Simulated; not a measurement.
The parent structure is Nb in the bcc (W type) structure (space group Im-3m, No. 229; a = 3.3114 Å; relaxed with 0.1 eV smearing). Axes: x, y, z lie along the cube axes.

(Cell as relaxed with PBE.)

Levels (PAW, earlier PAW set): PBE (420 eV, no SOC); PBEsol (420 eV, spin-orbit coupling left out).

Each level relaxes its own structure.

```
base                      PBE    PBEsol
-------------------  --------  --------
volume per atom      18.16 Å³  17.53 Å³
lattice parameter a   3.311 Å   3.273 Å
band gap                 zero      zero
```

Perturbation: tensor shear ε_xy = −2.03 % (engineering shear γ = -0.0406); the atoms relax in the strained cell.

```tsv
quantity	PBE	PBEsol
stress (xx, yy, zz, yz, xz, xy; compression positive)	(0.0, 0.0, 0.3, 0.0, 0.0, 0.6) GPa	___
shortest interatomic distance	2.829 Å	___
energy relative to the base (free energy F)	+1.4 meV/atom	___
```

### Question
Given the PBE results, estimate those of PBEsol.

### Answer

- stress (xx, yy, zz, yz, xz, xy; compression positive), PBEsol: (0.0, 0.0, 0.3, 0.0, 0.0, 0.6) GPa
- shortest interatomic distance, PBEsol: 2.796 Å
- energy relative to the base (free energy F), PBEsol: +1.3 meV/atom

PBE's shortest interatomic distance lies 0.033 Å above PBEsol's (1.2 %); the two agree on the stress. Neither level is exact; PBEsol is the comparison here, not a measurement.

No phonon test of stability was made. All final runs are without spin polarisation.
